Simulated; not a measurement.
The reference is MgS in the rock salt structure (space group Fm-3m, No. 225; a = 5.2296 Å). Axes: x, y, z lie along the cube axes.

Method: PBE/PAW, scalar-relativistic without spin-orbit coupling, earlier PAW set.

Now apply this change: uniaxial strain ε_yy = −1.25 %, all other strain components held at zero; the atoms relax in the strained cell.

**Question.** Predict the stress tensor and what it implies for the stiffness.

**Answer.** Stress of the strained cell less that of the base (GPa, compression positive):
```
   0.54    0.00    0.00
   0.00    1.87    0.00
   0.00    0.00    0.54
```

Then −Δσ_ii/ε with ε = -0.0125 gives secant stiffness values (nonlinear terms included at this strain): C22 ≈ 149 GPa, C12 ≈ 43 GPa and C23 ≈ 43 GPa.

Whether these cells are dynamically stable was not tested.
